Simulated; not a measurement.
Consider C (space group R-3, No. 148; a = 6.357 Å, c = 3.873 Å (hexagonal axes); a hypothetical phase, not in the database extracts checked).

(Cell as relaxed with PBE.)

Levels (PAW): PBE (420 eV, no spin-orbit coupling); PBEsol (420 eV, without spin-orbit coupling).

Each level relaxes its own structure.

```
base                     PBE   PBEsol
-------------------  -------  -------
volume per atom      5.65 Å³  5.54 Å³
lattice parameter a  6.357 Å  6.318 Å
band gap             3.43 eV  3.33 eV
```

Now apply this change: holes 2.0×10^22 cm⁻³, on a uniform background at fixed cell.

```csv
quantity,PBE,PBEsol
Fermi level relative to the doped band's edge (positive inside the band; to 0.05 eV),+1.65 eV,?
shift of the gap caused by the change,-1.00 eV,?
gap between the host's bands,2.44 eV,?
largest internal atomic displacement,0.432 Å,?
```

Q: Predict the PBEsol column.

A: 
- Fermi level relative to the doped band's edge (positive inside the band; to 0.05 eV), PBEsol: +1.70 eV
- shift of the gap caused by the change, PBEsol: -1.12 eV
- gap between the host's bands, PBEsol: 2.21 eV
- largest internal atomic displacement, PBEsol: 0.418 Å

PBE's Fermi level from band edge lies 0.05 eV below PBEsol's; PBE's shift of the gap caused by the change lies 0.12 eV above PBEsol's; PBE's gap between the host's bands lies 0.23 eV above PBEsol's; PBE's largest internal atomic displacement lies 0.014 Å above PBEsol's. Neither level is exact; PBEsol is the comparison here, not a measurement.

Carriers are added with a uniform compensating background; total energy and stress of such cells depend on the potential's zero and are not compared; many-body gap narrowing is missing at this level. Whether these cells are dynamically stable was not tested.
